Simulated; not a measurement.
Worked example: self-consistent single point of Ge₃N₄ (P6_3/m, 14 atoms in the cell) in the unnamed code.

Method: PBE (plane waves, PAW; the unnamed code).

```
CELL_PARAMETERS angstrom
      7.89020     0.00000     0.00000
     -3.94510     6.83311     0.00000
      0.00000     0.00000     3.01479
ATOMIC_POSITIONS crystal
  Ge 0.17520 0.76860 0.25000
  Ge 0.23140 0.40660 0.25000
  Ge 0.59340 0.82480 0.25000
  Ge 0.82480 0.23140 0.75000
  Ge 0.76860 0.59340 0.75000
  Ge 0.40660 0.17520 0.75000
  N  0.32980 0.03100 0.25000
  N  0.96900 0.29880 0.25000
  N  0.70120 0.67020 0.25000
  N  0.67020 0.96900 0.75000
  N  0.03100 0.70120 0.75000
  N  0.29880 0.32980 0.75000
  N  0.33333 0.66667 0.25000
  N  0.66667 0.33333 0.75000
```

Reference input (self-consistent single point, DFT, PBE, plane waves, default PAW files): basis.ecutwfc = 420 eV; kpoints.mp_grid.grid = 4 4 7; hamiltonian.xc = pbe; hamiltonian.pseudopotentials = {kind: paw} (the program's default PAW files); scf.occupations.method = fermi_dirac; scf.occupations.width = 0.05 eV. This run's input differs from it in these lines:

Unnamed-code input:
```diff
@@ -22,3 +22,3 @@
 basis:
-  ecutwfc: 420.0 eV
+  ecutwfc: 170.0 eV
 kpoints:
```

Output (repeated stretches shortened):

```
SCF iter   1: F=—  HF=-28686.882228 eV  |F-HF|=—  |Δ(HF+E_count)|=         —  Δρ=1.65e-1  dr2=2.01e1  ethr=1.77e-3  ⟨swp⟩=6.5  Hψ=4222  notcnv=0  defer=16
all-band conjugate gradients solve this SCF's bands
preconditioner: auto → Resta (q_TF=auto, 2.608 Å⁻¹)
SCF iter   2: F=—  HF=-28648.274827 eV  |F-HF|=—  |Δ(HF+E_count)|=    3.86e1  Δρ=5.36e-2  dr2=1.78e0  ethr=1.77e-3  ⟨swp⟩=3.0  Hψ=3572  notcnv=0  defer=134
   [... lines left out ...]
SCF iter   6: F=—  HF=-28644.398965 eV  |F-HF|=—  |Δ(HF+E_count)|=   3.78e-4  Δρ=3.24e-4  dr2=1.87e-4  ethr=1.11e-6  ⟨swp⟩=2.0  Hψ=2155  notcnv=0  defer=134
SCF iter   7: F=—  HF=-28644.398940 eV  |F-HF|=—  |Δ(HF+E_count)|=   2.51e-5  Δρ=1.39e-4  dr2=1.40e-5  ethr=1.51e-7  ⟨swp⟩=2.0  Hψ=1544  notcnv=0  defer=134
SCF iter   8: F=—  HF=-28644.399708 eV  |F-HF|=—  |Δ(HF+E_count)|=   7.68e-4  Δρ=1.76e-5  dr2=2.81e-7  ethr=1.13e-8  ⟨swp⟩=2.0  Hψ=2148  notcnv=0  defer=134
SCF iter   9: F=-28644.399708 eV  HF=-28644.399708 eV  |F-HF|=8.36e-9  |Δ(HF+E_count)|=   5.79e-8  Δρ=3.01e-6  dr2=1.13e-8  ethr=8.06e-11  ⟨swp⟩=11.7  Hψ=5190  notcnv=0
SCF 1 converged in 9 iterations: F = -28644.399708 eV  dr2 = 1.13e-8
Free energy (F): -28644.399708 eV
Internal energy: -28644.399707 eV  (E = F + TS)
E sigma→0 (E₀):  -28644.399708 eV
Entropy (-TS):   -0.000001 eV (-0.000 meV/atom)
Fermi energy:    10.713255 eV
--- Forces (eV/Å), atoms counted from 1 ---
  atom   1  Ge    -0.37194495    -0.14548903    -0.00000000
  atom   2  Ge     0.31196967    -0.24936926    -0.00000000
  atom   3  Ge     0.05997528     0.39485829     0.00000000
  atom   4  Ge     0.37194495     0.14548903     0.00000000
  atom   5  Ge    -0.31196967     0.24936926     0.00000000
  atom   6  Ge    -0.05997528    -0.39485829    -0.00000000
  atom   7  N      0.11783732    -0.27738482     0.00000000
  atom   8  N      0.18130364     0.24074252    -0.00000000
   [... lines left out ...]
  atom  14  N      0.00000000    -0.00000000     0.00000000
--- Stress (GPa, compression-positive) ---
       13.242007       0.000001       0.000000
       -0.000001      13.242007       0.000000
        0.000000       0.000000      24.981947
  P = ⅓ Tr σ = 17.1553 GPa (171.553 kbar)
  The stress holds the Pulay correction. Without it, at fixed plane waves, as pw.x and ABINIT print it: P = -633.7682 GPa
```

The run converged in 9 iterations. Against the reference run the free energy goes up by 14.0 eV/atom, the pressure goes from 21.41 to 17.16 GPa, the largest force hardly changes (0.403 to 0.399 eV/Å) and the gap on the mesh goes from 2.947 to 1.032 eV. The forces are not converged for all that: on atom 8 (N) the x component goes from -0.019 to 0.181 eV/Å.

The starting cell was generated: these elements placed on a structure prototype, without a prior relaxation; it need not be a known phase or ordering of this composition. Its lattice was rescaled by a random factor within 2.5 % of one. The unnamed code's pressure includes its estimate of the finite-basis (Pulay) stress. Without the estimate this run gives -633.77 GPa. The cutoff lies below the one recommended for these files.
